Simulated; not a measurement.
System: interstitial O in quartz-type GeO2 (charge state -2). Computed with PBE, PAW (plane waves to 420 eV).

72-site cell at the relaxed PBE lattice, the Γ point alone, smearing 0.01 eV, spin-restricted, no finite-size correction. No zero-point or tunnelling terms. The host's phase is taken as given; its stability against other phases was not computed. The charge state is imposed; whether it is stable for some Fermi level was not computed. Sites that were not tried may lie lower.

Barriers: single points on a 2×2×2 k-point mesh shifted by half a step along c at the bands' geometries.

The step: several atoms move together, O the farthest. Atoms about the jump, Cartesian Å from the middle of the jump, before and after:

```csv
atom,x0,y0,z0,x1,y1,z1
O1,-0.30,0.17,1.03,0.30,-0.17,-1.03
Ge2,-1.85,1.12,1.05,-2.03,1.17,0.91
Ge3,2.03,-1.18,-0.91,1.90,-1.04,-1.05
O4,-1.38,1.80,-0.64,-1.34,1.89,-0.53
O5,2.30,-0.22,0.53,2.26,-0.29,0.64
O6,1.12,-0.42,-2.23,1.58,-1.08,-2.89
O7,-1.73,0.82,2.89,-0.92,0.77,2.23
O8,-3.17,-0.02,0.46,-2.96,-0.21,0.37
O9,1.29,-2.68,-0.37,1.57,-2.75,-0.46
O10,-1.45,-1.48,-1.52,-1.55,-1.76,-1.95
O11,-0.75,-2.23,1.95,-0.55,-1.99,1.52
Ge12,-0.52,-0.73,-2.81,-0.21,-0.73,-2.72
Ge13,-0.53,-0.56,2.72,-0.37,-0.81,2.81
Ge14,-3.06,-1.11,-0.89,-2.97,-1.23,-1.12
Ge15,0.42,-3.19,1.12,0.58,-3.20,0.89
```

Predict the transition state.


| atom | x | y | z |
|---|---|---|---|
| O1 | -0.25 | -0.43 | -0.02 |
| Ge2 | -1.48 | 0.81 | 0.66 |
| Ge3 | 1.44 | -0.88 | -0.68 |
| O4 | -1.19 | 1.87 | -0.77 |
| O5 | 2.20 | -0.09 | 0.76 |
| O6 | 1.04 | -0.47 | -2.40 |
| O7 | -0.91 | 0.66 | 2.38 |
| O8 | -2.94 | -0.19 | 0.31 |
| O9 | 1.31 | -2.64 | -0.32 |
| O10 | -1.72 | -1.73 | -2.05 |
| O11 | -0.64 | -2.34 | 2.02 |
| Ge12 | -0.58 | -0.76 | -2.99 |
| Ge13 | -0.36 | -0.89 | 2.97 |
| Ge14 | -3.10 | -1.24 | -1.08 |
| Ge15 | 0.47 | -3.31 | 1.06 |
It lies 0.43 eV above the start and 0.43 eV above the end. The saddle point's order was not checked, and it lies on a symmetry element of the cell, where a band can be held.
